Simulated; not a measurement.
Ag on the 1x1 (100) surface of monoclinic ZrO2 (cut with top plane 2 O), one in a 1x1 cell, started at the site 'hollow O-O-O over O at depth 6.9 Å'

Host crystal: monoclinic ZrO2, with a band gap (PBE, scalar-relativistic without spin-orbit coupling).

Calculation: PBE (plane waves to 420 eV, PAW).

Model: 25-atom slab, 9.4 Å thick at the start under the adsorbate (thin: gaps and levels are the slab's own), 4x4x1 mesh, Fermi-Dirac 0.01 eV, dipole correction, 12 atoms held, the rest relaxed; no symmetry held; spin-polarised, ending with about 1.0 μB a cell; orders that need a larger cell were not tried, no spin-orbit, no U, no dispersion correction. At the end it is bonded to O + 4 Zr. In PBE it is, or lies within 0.03 eV of, the lowest of the starts that converged.

The adsorption energy against an atom of fcc Ag is 1.80 eV and the gap of the slab on its k-mesh is 0.16 eV. The highest filled level below the top vacuum level is 4.39 eV and the change of the step from the bottom to the top vacuum level, against the clean slab is -0.66 eV. The energy released by relaxation is 0.40 eV and the height of the binding atom over the mean of the host atoms within 0.3 Å of the top one is 0.956 Å. The magnetic moment of the cell is 1.00 μB. The nearest host atoms of the binding atom comes out as O at 2.35 Å, O at 2.63 Å, Zr at 3.08 Å. The largest move of a host atom comes out as 0.26 Å and the caution is the clean host was not checked against rearrangement in a larger or rattled cell. The note is in the relaxation the adsorbate left its starting site by 1.0 Å. The cost is around 40 core-minutes (rough).

A negative adsorption energy means that the adsorbate is more stable on the surface than in its reference.
